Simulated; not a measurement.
# Zone-centre phonon calculation of graphite (C, AB stacking, P6_3/mmc, 4 atoms in the cell) at several settings

```
CELL_PARAMETERS angstrom
      2.42066     0.00000     0.00000
     -1.21033     2.09635     0.00000
      0.00000     0.00000     7.65559
ATOMIC_POSITIONS crystal
  C  0.00000 0.00000 0.25000
  C  0.00000 0.00000 0.75000
  C  0.33333 0.66667 0.25000
  C  0.66667 0.33333 0.75000
```

Base: PBE, PAW files. Its settings: basis.ecutwfc = 420 eV; kpoints.mp_grid.grid = 15 15 5; hamiltonian.xc = pbe; hamiltonian.pseudopotentials = {kind: paw} (an earlier, softer set of the program's PAW files); scf.occupations.method = cold; scf.occupations.width = 0.1 eV. Starting volume 9.71 Å³ per atom.

Each line gives the change from the base single point and the result:

- phonons.method: default → dfpt: zone-centre frequencies (cm⁻¹; negative means imaginary) 0, 0, 0, 12, 12, 56, 865, 866, 1610, 1610, 1610, 1610.
- kpoints.mp_grid.grid: 15 15 5 → 12 12 4; phonons.method: default → dfpt: zone-centre frequencies (cm⁻¹; negative means imaginary) 0, 0, 0, 6, 6, 52, 864, 866, 1562, 1562, 1562, 1562.

The starting cell comes from a database of computed structures (which also holds hypothetical and non-ambient phases and stackings), without a prior relaxation at this level. Its lattice was rescaled by a random factor within 2.5 % of one. In the base run, with a pressure of about 15 GPa the cell is away from its equilibrium volume at this level.

Frequencies belong to this unrelaxed cell. The highest modes, in which the atoms move within the layers, go from 1562 to 1610 cm⁻¹ between the two k-meshes, so they are not shown to be converged, and the softest modes also depend on the mesh. The layers stand much farther apart in this cell than in real graphite, and PBE was run without a dispersion correction and barely binds them. At this wide spacing the modes in which whole layers move against each other (the three lowest above zero) are too soft for real graphite.

Left out of this page: 1 run of the series outside the window shown, repeating another row's setting, or not comparable.

Keys are those of the program.
